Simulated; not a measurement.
AlAs under load (space group I-4m2), the program with r2SCAN with spin-orbit coupling, rigid bands. Condition of this run: biaxial stress xx = yy = -1 GPa (compression positive) (the target of the relaxation). Band gap 1.64 eV, N_c = 6.35e18 cm⁻³ and N_v = 1.05e19 cm⁻³ at 300 K, conductivity masses along z (a = (0.00, 2.86, 2.82) Å; b = (2.86, 0.00, 2.82) Å; c = (2.86, 2.86, 0.00) Å) of 0.743 mₑ (electrons) and 0.493 mₑ (holes). Take k_BT = 0.02585 eV.

**Question.** What built-in voltage has an abrupt junction with N_A = 1e16 and N_D = 1e17 cm⁻³, all dopants ionised?

**Answer.** V_bi = E_g/e − (k_BT/e) ln(N_c N_v/(N_A N_D)) = 1.64 − 0.02585 × 11.11 = 1.35 V, for the computed gap.

**Question.** What thermal injection velocity √(2k_BT/πm) limits a ballistic channel along the direction named?

**Answer.** 6.24e6 cm/s for electrons and 7.66e6 cm/s for holes, a ratio of √(m_h/m_e) = 0.815, for dilute carriers.

**Question.** Find the intrinsic carrier density and the intrinsic Fermi level.

**Answer.** n_i = √(N_c N_v) exp(−E_g/2k_BT) = 8.17e18 × exp(−31.72) = 1.4e5 cm⁻³. The level lies (k_BT/2) ln(N_v/N_c) = 7 meV from mid-gap (positive towards the conduction band). Each 0.1 eV added to the gap lowers n_i by a factor of 6.9.

Rigid bands with the computed gap; masses take one relaxation time for all states.
